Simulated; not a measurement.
Base system: ZrN in the rock salt structure (space group Fm-3m, No. 225; a = 4.586 Å; relaxed with 0.1 eV smearing). Axes: x, y, z lie along the cube axes.

Computed with plane-wave PAW DFT at the r2SCAN level (unnamed code 500 eV), no spin-orbit coupling.

A first run, uniaxial strain ε_xx = −1.83 %, gives secant values C11 ≈ 620 GPa and C12 ≈ 120 GPa from its stress. A second run applies biaxial strain +1.17 %, plane normal [001], relaxed out of plane.

Q: What does linear elasticity predict for −ε⊥/ε∥ in the second run, and what does the run give?

A: Linear elasticity: 2 C12/C11 = 0.39. The run gives 0.41; any difference comes from nonlinear terms at these strains and numerical noise.

No phonon test of stability was made. All final runs are without spin polarisation.
